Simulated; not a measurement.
We consider LaBi (Fm-3m, No. 225, 2 atoms in the cell; start mp-22926), described by PBE (plane waves, PAW).

Numerical settings: plane-wave cutoff 520 eV, scalar-relativistic PAW data made under PBE.

Cell (relaxed at this level):

```yaml
crystal:
  lattice:
    - [0.00000, 3.33033, 3.33033]
    - [3.33033, 0.00000, 3.33033]
    - [3.33033, 3.33033, 0.00000]
  atoms:
    - { symbol: La, position: [0.50000, 0.50000, 0.50000] }
    - { symbol: Bi, position: [0.00000, 0.00000, 0.00000] }
```

Problem. What does this level give for the bulk modulus?

Solution. 
- bulk modulus: 47.3 GPa

Note: the bulk modulus is −V dP/dV from two relaxed cells at ±2 % in volume; the relaxation could not lower the start's symmetry, so the cell can be a saddle point above a distorted one.

Spin–orbit coupling is not included; it can shift volumes and moduli of such heavy elements.

The computed numbers hold no vibrational or temperature effects.

A start named mp-… is a Materials Project structure, which need not be a measured phase.
